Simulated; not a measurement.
Functionals compared on N on the 1x1 (100) surface of rock-salt MgO (cut with top plane Mg + O), one in a 2x2 cell, started at the site 'top O', in the program (plane waves, PAW). The structure was relaxed with PBE; the other rows are single points on it, each with its references at the same level. Cutoff 420 eV (500 eV for r2SCAN). The points keep PBE's geometry, so the relaxation of a polaron and the settling of charge on one site are left out.

Model: 33-atom slab, 6.4 Å thick at the start under the adsorbate (thin: gaps and levels are the slab's own), 3x3x1 mesh, Fermi-Dirac 0.01 eV, dipole correction, 16 atoms held, the rest relaxed; symmetry of the start imposed; spin-polarised, ending with about 1.0 μB a cell, a value that depends on the mesh; orders that need a larger cell were not tried, no spin-orbit, no U, no dispersion correction. The slab shows no gap on its mesh. At the end it is bonded to 4 Mg + O. In PBE it is, or lies within 0.03 eV of, the lowest of the starts that converged. These notes are the PBE run's. r2SCAN: The program's check for a lower electronic state was not made. Adsorption energies are against ½ N2(g). A negative adsorption energy means that the adsorbate is more stable on the surface than in its reference.

```json
[
 {"functional": "PBE", "adsorption energy (eV)": "4.52", "work function of the top face (eV)": "4.44", "rough cost of the single point": "–"},
 {"functional": "RPBE", "adsorption energy (eV)": "4.63", "work function of the top face (eV)": "4.27", "rough cost of the single point": "about 6 core-minutes (a rough figure)"},
 {"functional": "r2SCAN", "adsorption energy (eV)": "4.57", "work function of the top face (eV)": "4.38", "rough cost of the single point": "around 9 core-minutes (rough)"}
]
```

The program is a first-principles code.
